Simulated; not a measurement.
A structure of (Si)1/(Ge)1 zinc blende (001) superlattice on Si off equilibrium:

```yaml
crystal:
  lattice:
    - [3.86904, 0.00000, 0.00000]
    - [0.00000, 3.86904, 0.00000]
    - [0.00000, 0.00000, 5.71373]
  atoms:
    - { symbol: Si, position: [0.00000, 0.00000, 0.00000] }
    - { symbol: Si, position: [0.50000, 0.00000, 0.23922] }
    - { symbol: Ge, position: [0.50000, 0.50000, 0.48922] }
    - { symbol: Ge, position: [0.00000, 0.50000, 0.75000] }
```

Calculation: PBE (plane waves to 420 eV, PAW). No spin–orbit coupling. Its k-point mesh 8×8×6, Fermi–Dirac width 0.01 eV.

What forces act on the atoms (eV/Å, in the order given), and what is the pressure?


```
atom     Fx     Fy      Fz
----  -----  -----  ------
Si1   0.000  0.000   0.035
Si2   0.000  0.000  -0.035
Ge3   0.000  0.000  -0.076
Ge4   0.000  0.000   0.076
```

Pressure: 2.13 GPa.
